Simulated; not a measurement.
# C vacancy + S on the C site (V_C+S_C) (diamond host)

Method: PBE, PAW (plane waves to 420 eV). Cell: 64 sites, 2×2×2 repeats of a cell of 8 atoms; final energies on a 2×2×2 shifted mesh. Sites at the start: the C site; C 1.55 Å away. Finite-size correction: monopole term and site-potential alignment. Dielectric constants: PBE linear response of the host. Host gap at this level: 4.13 eV. These values are not converged in cell size to better than tenths of an eV. Levels are measured in PBE's own, too narrow, gap. Spin–orbit coupling is left out. Each state is the lowest found from its start.

Formation energies E_f are given with the Fermi level at the valence-band maximum. Chemical conditions: host crystal and elements as references (Δμ(C) = 0.14 eV, Δμ(S) = 0.00 eV; S taken from its element, since no compound that bounds it was computed at this level; only phases computed here count, gases as isolated molecules at 0 K). Reference phases: C: graphite, S: S8 molecule in a box.

In at least one state atoms left their starting sites on relaxation (a large move, or an atom on the emptied site), so the name describes the start.

The name describes the start; the neighbours show where the atoms ended.

Charges with a result: +1, 0, −1. Others weren't obtained, and one of them could lie lower, also by skipping a charge.

```csv
charge,moment (μB),point group,largest move off a lattice site (Å),neighbours of the last S atom of the defect at the end (Å),image correction with alignment (eV),"E_f, host crystal and elements as references (eV)",above the lowest spin state (eV)
+1*,fractional,–,0.77,"C 1.98, C 1.98, C 1.98, C 1.98, C 1.98, C 1.98",–,–,0.00
+1*,fractional,–,0.77,"C 1.98, C 1.98, C 1.98, C 1.98, C 1.98, C 1.98",–,–,0.00
0,0.0,D3d,0.77,"C 1.96, C 1.96, C 1.96, C 1.96, C 1.96, C 1.96",0.00,6.79,0.00
0,not spin-polarised,D3d,0.77,"C 1.96, C 1.96, C 1.96, C 1.96, C 1.96, C 1.96",0.00,6.79,0.00
−1†,fractional,–,0.77,"C 1.98, C 1.98, C 1.98, C 1.98, C 1.98, C 1.98",0.35,–,0.00
−1†,fractional,–,0.77,"C 1.98, C 1.98, C 1.98, C 1.98, C 1.98, C 1.98",0.35,–,0.00
```

* At this level the carrier isn't localised at the defect: at charge +1 holes occupy the valence band. Such a state is shallow or no state of the defect, and this cell gives it no level.

† Not settled in this cell, so no level is given: charge −1: fractional moment, a level filled in part.

Point groups are those of the whole cell at tolerances of 0.03 and 0.1 Å ("near" where only the looser one holds); none is given for unsettled states.

Starting moments that weren't kept: charge +1 began with 1 μB and ended with 0.5; charge +1 began with 3 μB and ended with 0.5; charge 0 began with 2 μB and ended with 0.0; charge −1 began with 1 μB and ended with 0.5; charge −1 began with 3 μB and ended with 0.5.

Flagged in the runs: a doubtful potential alignment.

All states together cost around 25 core-minutes (rough).
